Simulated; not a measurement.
metastable Nb2O5 (C2/c): the defect Nb interstitial

All values below come from PBE, PAW (plane waves to 420 eV). The supercell holds 112 host sites (1×2×2 repeats of a cell of 28 atoms), with a 2×2×2 shifted k-point sampling for the final energies. Site at the start: void with 3O nearest, no. 2. Energies of charged states are corrected for periodic images (point charge plus alignment at distant sites). Dielectric constants: PBE linear response of the host. A cell of this size leaves errors of a few tenths of an eV.  Spin–orbit coupling is left out. Each state is the lowest found from its start.

Formation energies E_f are given with the Fermi level at the valence-band maximum. Chemical conditions: Nb-rich (Δμ(Nb) = 0.00 eV; only phases computed here count, gases as isolated molecules at 0 K); O-rich (Δμ(Nb) = -9.27 eV; only phases computed here count, gases as isolated molecules at 0 K). Reference phases: Nb: bcc Nb.

The name describes the start; the neighbours show where the atoms ended.

Charges with a result: +5, +4, +3, +2. Others weren't obtained, and one of them could lie lower, also by skipping a charge.

```tsv
charge	moment (μB)	largest move off a lattice site (Å)	neighbours of the last Nb atom of the defect at the end (Å)	image correction with alignment (eV)	E_f, Nb-rich (eV)	E_f, O-rich (eV)	above the lowest spin state (eV)
+5	not spin-polarised	0.69	O 1.91, O 1.91, O 1.93, O 1.99, O 2.08, O 2.20	2.27	-9.65	-0.38	0.00
+4	1.0	0.74	O 1.92, O 1.97, O 1.98, O 2.02, O 2.02, O 2.23	1.70	-7.72	1.55	0.00
+3	0.0	0.75	O 1.91, O 2.00, O 2.01, O 2.02, O 2.06, O 2.29, Nb 2.70	1.20	-5.59	3.67	0.00
+3	not spin-polarised	0.75	O 1.91, O 2.00, O 2.01, O 2.02, O 2.06, O 2.29, Nb 2.70	1.20	-5.59	3.67	0.00
+2†	1.0	0.73	O 1.91, O 2.01, O 2.01, O 2.02, O 2.06, O 2.29, Nb 2.70	0.77	–	–	0.00
```

† Not settled in this cell, so no level is given: charge +2: a level filled in part, level within 0.1 eV of a band edge or past it.

Starting moments that weren't kept: charge +3 began with 2 μB and ended with 0.0.

Not the lowest form: the same atoms on another site or from another start ended lower, by 2.04 eV at charge +5. The levels below are those of this configuration alone.

Transition levels above the valence-band maximum: ε(+5/+4) = 1.93 eV; ε(+4/+3) = 2.13 eV.

Flagged in the runs: a host whose relaxation on this sampling wasn't shown to rest, a strain field that reaches the edge of the cell.
